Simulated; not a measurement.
# Worked sum: formation energy of Na2S (anti-fluorite, Fm-3m) from the elements

This concerns the formation energy of Na2S (anti-fluorite, Fm-3m) from the elements. Reaction: S (Fddd) + 2 Na (bcc) → Na2S (anti-fluorite). The sign is products less reactants. The value is per atom of the solid.

Na2S (anti-fluorite, Fm-3m), 3 atoms in the cell. Conventional cell from PBE+D3(BJ): a = b = c = 6.440 Å, α = β = γ = 90.00°. The energies below are at r2SCAN+D4's own relaxed cell, which is slightly larger.

Method: PAW, neutral cells at 0 K with nuclei at rest, on structures from PBE+D3(BJ). The program runs with its default PAW set. Other levels take these structures, unless marked own geometry. Larger cells are relaxed from a start prepared with the learned potential CHGNet, on a coarser mesh till forces fall under 0.03 eV/Å, which some starts already meet.

Total energies of the cells in eV, at zero smearing width. They compare only within one column; the weights balance every element.

| cell | atoms | weight | r2SCAN+D4 (own geometry) |
|---|---|---|---|
| Na2S (anti-fluorite) | 3 | +32 | -3886.96545 |
| S (Fddd) | 32 | −1 | -28989.20919 |
| Na (bcc) | 1 | −64 | -1488.61925 |

r2SCAN+D4 (own geometry): 32 × (-3886.96545) − (-28989.20919) − 64 × (-1488.61925) = -122.053 eV; dividing by 96 atoms gives -1.27 eV/atom.

What follows from the r2SCAN+D4 (own geometry) value: A formula unit of Na2S has 3 atoms, so it forms with -1.2714 × 3 = -3.814 eV, or -368.0 kJ/mol at 96.485 kJ/mol per eV.
